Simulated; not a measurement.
```
CELL_PARAMETERS angstrom
      3.25032     0.00000     0.00000
     -1.62516     2.81486     0.00000
      0.00000     0.00000    30.42526
ATOMIC_POSITIONS crystal
  Al 0.33333 0.66667 0.99799
  N  0.33333 0.66667 0.06084
  Al 0.66667 0.33333 0.07895
  N  0.66667 0.33333 0.14175
  Al 0.33333 0.66667 0.15986
  N  0.33333 0.66667 0.22265
  Al 0.66667 0.33333 0.24076
  N  0.66667 0.33333 0.30355
  Al 0.33333 0.66667 0.32166
  N  0.33333 0.66667 0.38446
  Al 0.66667 0.33333 0.40253
  N  0.66667 0.33333 0.46550
  Ga 0.33333 0.66667 0.48610
  N  0.33333 0.66667 0.55150
  Ga 0.66667 0.33333 0.57176
  N  0.66667 0.33333 0.63719
  Ga 0.33333 0.66667 0.65746
  N  0.33333 0.66667 0.72289
  Ga 0.66667 0.33333 0.74316
  N  0.66667 0.33333 0.80859
  Ga 0.33333 0.66667 0.82885
  N  0.33333 0.66667 0.89428
  Ga 0.66667 0.33333 0.91464
  N  0.66667 0.33333 0.98017
```

Methods: PBE (plane waves to 420 eV, PAW); r2SCAN (plane waves to 500 eV, PAW); HSE06 (plane waves to 420 eV, PAW); HSE06 with spin-orbit coupling (plane waves to 420 eV, PAW). Geometries and values that name no level are of the first. Values not marked SOC have no spin–orbit coupling; PBE gaps are too small against experiment. Its k-point mesh 9×9×1, Fermi–Dirac width 0.01 eV. HSE06 ran on meshes of its own (6×6×1, 9×9×4); its edges and gaps are taken over the mesh and over extra points off it, mostly where PBE has its edges.

Task: This cell holds two materials in layers. Name them, and give its gap and band alignment.

Result: A (0001) superlattice of 6 layers of AlN and 6 of GaN (both in the wurtzite type), in-plane lattice that of GaN strained by +1 %; the cell holds Al6N12Ga6. Offsets are the edge of GaN less that of AlN.
The strain of bulk AlN held on this lattice, in plane and along the normal comes out as +3.84 %, then -2.39 %, the strain of bulk GaN held on this lattice, in plane and along the normal is +1.00 %, then -0.45 % and the PBE gap of the superlattice over the mesh and listed points off it is 1.87 eV. The slope of the mean potential energy in AlN is +5.9 MV/cm × e and the slope of the mean potential energy in GaN is -5.0 MV/cm × e. The HSE06 gap of the superlattice over the mesh and listed points off it is 3.04 eV and the r2SCAN gap of the superlattice over the mesh and listed points off it is 2.26 eV. The HSE06+SOC gap of the superlattice over the mesh and listed points off it comes out as 3.03 eV. The valence offset, GaN less AlN (PBE) comes out as +0.12 eV, the conduction offset, GaN less AlN (PBE) is -1.56 eV and the alignment (PBE) is type I (straddling). The valence offset, GaN less AlN (HSE06 edges on the PBE line-up) is +0.21 eV and the conduction offset, GaN less AlN (HSE06 edges on the PBE line-up) is -1.56 eV. The alignment (HSE06 edges on the PBE line-up) is type I (straddling).
